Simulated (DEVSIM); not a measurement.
System: Ti/Ta2O5/n-InP capacitor, at 300 K.

| layer (left to right) | material | thickness (nm) | Nd (cm⁻³) |
|---|---|---|---|
| 1 | Ta2O5 | 21.0 | - |
| 2 | InP | 9200 | 4.6e15 |

Metal gate on the left, work function 4.33 eV. Fixed charge at the semiconductor interface -5.3e11 cm⁻² (in units of +e); no interface traps.

This is a model device: material constants are rounded textbook-type values typed into the input, and sizes, dopings and lifetimes were drawn at random. Values at 300 K.

| parameter | Ta2O5 | InP |
|---|---|---|
| gap (eV) | 4.4 | 1.344 |
| affinity (eV) | 3.3 | 4.38 |
| permittivity | 24 | 12.5 |
| Nc (cm⁻³) | - | 5.7e17 |
| Nv (cm⁻³) | - | 1.1e19 |

Simulated with DEVSIM: 1D Poisson equation in equilibrium, Boltzmann statistics, complete ionisation; no quantum confinement or tunnelling. Metal contacts follow the ideal Schottky-Mott rule: no Fermi-level pinning, no interface dipoles.

Base results: flat-band voltage (V) -0.09; threshold voltage (band bending 2φF) (V) -1.15; minimum of the low-frequency capacitance (μF/cm²) 0.0216.

### Question
What follows from this one change: gate work function 4.33 → 4.63 eV?

### Answer
flat-band voltage -0.09 → 0.21 V; threshold voltage (band bending 2φF) -1.15 → -0.85 V; minimum of the low-frequency capacitance little changed (0.0216 μF/cm²).

### Question
What follows from this one change: substrate doping 4.6e+15 → 9.2e+15 cm^-3?

### Answer
flat-band voltage -0.09 → -0.07 V; threshold voltage (band bending 2φF) -1.15 → -1.19 V; minimum of the low-frequency capacitance 0.0216 → 0.0297 μF/cm².

### Question
What follows from this one change: interface trap density 0 → 1e+10 cm^-2 eV^-1?

### Answer
flat-band voltage little changed (-0.09 V); threshold voltage (band bending 2φF) little changed (-1.15 V); minimum of the low-frequency capacitance 0.0216 → 0.0231 μF/cm².
